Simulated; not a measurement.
Unnamed-code run on CuGaSe2 (I-42d, 8 atoms in the cell): self-consistent single point.

Method of the run: PBE, PAW files (plane waves; the unnamed code).

```yaml
crystal:
  lattice:
    - [-2.77218, 2.77218, 5.44553]
    - [2.77218, -2.77218, 5.44553]
    - [2.77218, 2.77218, -5.44553]
  atoms:
    - { symbol: Ga, position: [0.50000, 0.50000, 0.00000] }
    - { symbol: Ga, position: [0.25000, 0.75000, 0.50000] }
    - { symbol: Cu, position: [0.00000, 0.00000, 0.00000] }
    - { symbol: Cu, position: [0.75000, 0.25000, 0.50000] }
    - { symbol: Se, position: [0.87500, 0.87500, 0.50000] }
    - { symbol: Se, position: [0.12500, 0.62500, 0.00000] }
    - { symbol: Se, position: [0.37500, 0.37500, 0.50000] }
    - { symbol: Se, position: [0.62500, 0.12500, 0.00000] }
```

Reference input (self-consistent single point, DFT, PBE, plane waves, PAW files): basis.ecutwfc = 420 eV; kpoints.mp_grid.grid = 4 4 4; hamiltonian.xc = pbe; hamiltonian.pseudopotentials = {kind: paw} (the program's default PAW files); scf.occupations.method = fermi_dirac; scf.occupations.width = 0.05 eV. This run's input differs from it in these lines:

Unnamed-code input:
```diff
@@ -17,3 +17,3 @@
 kpoints:
-  mp_grid: { grid: [4, 4, 4] }
+  mp_grid: { grid: [3, 3, 3] }
 hamiltonian:
```

Output (repeated stretches shortened):

```
SCF iter   1: F=—  HF=-42697.338430 eV  |F-HF|=—  |Δ(HF+E_count)|=         —  Δρ=5.69e-2  dr2=3.85e0  ethr=3.10e-3  ⟨swp⟩=5.0  Hψ=1529  notcnv=0  defer=2
all-band conjugate gradients solve this SCF's bands
preconditioner: auto → Resta (q_TF=auto, 2.609 Å⁻¹)
SCF iter   2: F=—  HF=-42696.650698 eV  |F-HF|=—  |Δ(HF+E_count)|=   6.88e-1  Δρ=4.38e-2  dr2=1.71e0  ethr=3.01e-3  ⟨swp⟩=2.3  Hψ=699  notcnv=0  defer=41
   [... lines left out ...]
SCF iter   8: F=—  HF=-42696.288709 eV  |F-HF|=—  |Δ(HF+E_count)|=   1.93e-4  Δρ=3.32e-4  dr2=1.08e-4  ethr=3.21e-7  ⟨swp⟩=2.0  Hψ=758  notcnv=0  defer=41
SCF iter   9: F=—  HF=-42696.288743 eV  |F-HF|=—  |Δ(HF+E_count)|=   3.45e-5  Δρ=4.57e-5  dr2=2.78e-6  ethr=8.45e-8  ⟨swp⟩=2.0  Hψ=586  notcnv=0  defer=41
SCF iter  10: F=—  HF=-42696.288773 eV  |F-HF|=—  |Δ(HF+E_count)|=   2.95e-5  Δρ=1.73e-5  dr2=3.37e-7  ethr=2.17e-9  ⟨swp⟩=2.0  Hψ=597  notcnv=0  defer=41
SCF iter  11: F=-42696.288773 eV  HF=-42696.288773 eV  |F-HF|=6.05e-9  |Δ(HF+E_count)|=   2.00e-7  Δρ=2.22e-6  dr2=6.07e-9  ethr=7.81e-11  ⟨swp⟩=10.5  Hψ=2289  notcnv=0
SCF 1 converged in 11 iterations: F = -42696.288773 eV  dr2 = 6.07e-9
Free energy (F): -42696.288773 eV
Internal energy: -42696.288045 eV  (E = F + TS)
E sigma→0 (E₀):  -42696.288409 eV
Entropy (-TS):   -0.000728 eV (-0.091 meV/atom)
Fermi energy:    9.322372 eV
--- Forces (eV/Å), atoms counted from 1 ---
  atom   1  Ga    -0.00000000     0.00000000     0.00000000
  atom   2  Ga     0.00000000    -0.00000000     0.00000000
  atom   3  Cu     0.00000000     0.00000000     0.00000000
  atom   4  Cu     0.00000000    -0.00000000     0.00000000
  atom   5  Se     0.41783225     0.00000000    -0.00000000
  atom   6  Se    -0.00000000    -0.41783225    -0.00000000
  atom   7  Se    -0.41783225     0.00000000    -0.00000000
  atom   8  Se     0.00000000     0.41783225    -0.00000000
--- Stress (GPa, compression-positive) ---
        5.931687      -0.000000       0.000000
        0.000000       5.931687       0.000000
        0.000000       0.000000       5.996158
  P = ⅓ Tr σ = 5.9532 GPa (59.532 kbar)
  The stress holds the Pulay correction. Without it, at fixed plane waves, as pw.x and ABINIT print it: P = 5.9000 GPa
```

The run converged in 11 iterations. Against the reference run the free energy rises by 4.2 meV/atom, the pressure hardly changes (5.97 to 5.95 GPa), the largest force goes from 0.433 to 0.418 eV/Å and the gap on the mesh hardly changes (0.407 to 0.403 eV).

The starting cell has typed, rounded lattice constants, without a prior relaxation at this level. Its lattice was rescaled by a random factor within 2.5 % of one. The unnamed code's pressure includes its estimate of the finite-basis (Pulay) stress.
